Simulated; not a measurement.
Base system: Rh in the fcc (Cu type) structure (space group Fm-3m, No. 225).

```yaml
crystal:
  lattice:
    - [0.00000, 1.91503, 1.91503]
    - [1.91503, 0.00000, 1.91503]
    - [1.91503, 1.91503, 0.00000]
  atoms:
    - { symbol: Rh, position: [0.00000, 0.00000, 0.00000] }
```

The other end (x = 1) is Ir in the fcc (Cu type) structure (space group Fm-3m, No. 225): 14.50 Å³/atom, gap zero.

Calculations: PBE (PAW; 420 eV plane waves; no SOC).

For the base:

```
Quantity                         Value
-----------------------------  -------
Shortest interatomic distance  2.708 Å
Band gap                          zero
```

Perturbation: Ir replaces 50.0 % of the Rh, ordered in a cell of 4 atoms (starting symmetry I4_1/amd) and fully relaxed.

Starting cell:

```yaml
crystal:
  lattice:
    - [0.00000, -3.85056, 0.00000]
    - [0.00000, 0.00000, -3.85056]
    - [3.85056, 1.92528, 1.92528]
  atoms:
    - { symbol: Ir, position: [0.00000, 0.00000, 0.00000] }
    - { symbol: Rh, position: [0.50000, 0.50000, 0.00000] }
    - { symbol: Rh, position: [0.75000, 0.25000, 0.50000] }
    - { symbol: Ir, position: [0.25000, 0.75000, 0.50000] }
```

Q: Predict the new deviation of the volume from the linear, mixing energy, shortest interatomic distance and band gap.

A: The deviation of the volume from the linear (Vegard-type) interpolation comes out as -0.3 %; the mixing energy comes out as -0.03 eV/atom (to 0.01 eV only: unlike meshes or grids); the shortest interatomic distance grows by 0.012 Å, from 2.708 Å to 2.720 Å; the band gap is still zero.

Each cell is one ordered arrangement of few atoms, which overstates ordering effects compared with a random alloy. Whether these cells are dynamically stable was not tested. All final runs are without spin polarisation.
